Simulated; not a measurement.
The starting structures come from a database of crystals and need not be the phases stable at ambient conditions.

By PBEsol, the system below comes out a metal.

Crystal: TiPd (Pm-3m, CsCl type, not sure to be the ambient phase, 2 atoms a cell, 16.0 Å³ an atom, -6 GPa at this level); planes in its conventional cell.

All values below come from PBEsol (plane waves, PAW).

G/A = (e²/h) × open channels of both spins per area, as a mean over 0.1 eV about the Fermi level, without spin-orbit coupling, for the cells as given.

| plane | area (Å²) | G/A (10¹⁵ S/m²) |
|---|---|---|
| (111) | 17.5 | 1.5 |
| (001) | 10.1 | [?] |
| (110) | 14.3 | [?] |

Q: Fill in the missing entries.

A: 
- (001), G/A (10¹⁵ S/m²): 1.4
- (110), G/A (10¹⁵ S/m²): 1.4
